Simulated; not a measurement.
Start from MgTe in the wurtzite structure (space group P6_3mc, No. 186; a = 4.561 Å, c = 7.412 Å).

Calculations: PBEsol, PAW, 420 eV (no spin-orbit coupling).

One change was made to it. Results:

```csv
quantity,base,after
"valence-band top at Γ (three highest levels, from the VBM)","0.00, -0.02, -0.02 eV","0.00, -1.25, -1.25 eV"
band gap,2.39 eV,0.71 eV
electron mass,"0.15 mₑ along c, 0.17 mₑ across (at Γ)","0.53 mₑ along c, 0.22 mₑ across (at Γ)"
```

Q: Which of these changes matches the shifts?
A. pressure 0.9 GPa
B. pressure 15 GPa
C. pressure −2 GPa
D. pressure −1 GPa

A: B, pressure 15 GPa. For comparison, the band gap in the other runs: pressure 0.9 GPa gives 2.49 eV; pressure −2 GPa gives 2.12 eV; pressure −1 GPa gives 2.26 eV.

From pressure 15 GPa on, the axis ratios lie over 15 % from the base's, so the cell there is far from its starting form. Spin-orbit coupling, missing from the scalar runs, can matter with Te. Load acts through the strain it causes; cell and atoms are relaxed under it. Masses are band curvatures over ±0.01 Å⁻¹ around the edge. No phonon test of stability was made. Tetrahedral semiconductors of this kind turn to denser phases somewhere between about 1 and 50 GPa; those were not computed, so compressed cells here can lie past the real transition. Along this pressure series the structure jumps between pressure 9 GPa and pressure 15 GPa; cells beyond that are another form of it.
